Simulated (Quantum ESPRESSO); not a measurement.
Short convergence ladders for InAs (R3m, 2 atoms in the cell)

```
InAs
1.0
    2.13611    -1.23328     3.48825
    0.00000     2.46656     3.48825
   -2.13611    -1.23328     3.48825
In As
1 1
Direct
  0.00478   0.00478   0.00478
  0.25000   0.25000   0.25000
```

Base method: LDA (PW92), PseudoDojo standard norm-conserving (LDA) pseudopotentials (plane waves; Quantum ESPRESSO).

Base settings: ecutwfc = 80 Ry; occupations = smearing; smearing = fd; degauss = 0.0036749 Ry; potentials = {In: In.upf, As: As.upf}; K_POINTS = automatic 5 5 5 0 0 0; conv_thr = 1e-09 Ry; mixing_beta = 0.7.

The count of work is k-points × plane waves × bands × iterations; it is no time. Core times come from one kind of shared machine, to one figure; runs under 30 s give none.

**The k-point mesh at a smearing width of 0.02 eV**

In this ladder: degauss = 0.00147 Ry.

Only quantities that move along the ladder and can be compared are tabulated.

| K_POINTS | free energy less the last step's (meV/atom) | pressure (GPa) | largest difference of a force vector from the last step's (eV/Å) | count of work / last | core time / last (rough) |
|---|---|---|---|---|---|
| automatic 4 4 4 0 0 0 | 72.11 | -0.04 | 0.027 | 0.038 | – |
| automatic 6 6 6 0 0 0 | 10.20 | -0.52 | 0.008 | 0.093 | 0.1 |
| automatic 9 9 9 0 0 0 | 1.02 | -0.58 | 0.002 | 0.25 | 0.3 |
| automatic 13 13 13 0 0 0 | 0.07 | -0.59 | 0.000 | 0.67 | 0.8 |
| automatic 15 15 15 0 0 0 | 0.00 | -0.59 | 0.000 | 1.0 | 1 |

Coarsest K_POINTS that holds the pressure within 0.5 GPa of the last step, with all finer ones: automatic 6 6 6 0 0 0, at 0.093 of the last step's count of work and about 0.1 of the last step's time; the step before is off by 0.55 GPa.

Coarsest K_POINTS that holds the free energy within 0.5 meV/atom of the last step, with all finer ones: automatic 13 13 13 0 0 0; the step before is off by 1.0 meV/atom.

Coarsest K_POINTS that holds the forces within 0.02 eV/Å of the last step, with all finer ones: automatic 6 6 6 0 0 0, at 0.093 of the last step's count of work and about 0.1 of the last step's time; the step before is off by 0.027 eV/Å.

**The SCF threshold**

The mesh stays at the base's, so the ladder's end is converged at best in this setting alone.

Only quantities that move along the ladder and can be compared are tabulated.

| conv_thr | pressure (GPa) | largest difference of a force vector from the last step's (eV/Å) | count of work / last |
|---|---|---|---|
| 0.0073 Ry | -0.88 | 0.031 | 0.25 |
| 7.3e-05 Ry | -0.47 | 0.001 | 0.33 |
| 7.3e-07 Ry | -0.27 | 0.001 | 0.42 |
| 1e-09 Ry | -0.40 | 0.000 | 0.67 |
| 7.3e-14 Ry | -0.40 | 0.000 | 1.0 |

Coarsest conv_thr that holds the forces within 0.005 eV/Å of the last step, with all finer ones: 7.3e-05 Ry, at 0.33 of the last step's count of work; the step before is off by 0.031 eV/Å.

Coarsest conv_thr that holds the pressure within 0.1 GPa of the last step, with all finer ones: 1e-09 Ry; the step before is off by 0.13 GPa.

On the base run: the starting cell has typed, rounded lattice constants, without a prior relaxation at this level. Its lattice was rescaled by up to half a per cent. One atom was moved a little off its site on purpose. The run gives no clean gap (levels at the Fermi energy touch, overlap or are partly filled at this smearing), which alone does not show that the compound is a metal.
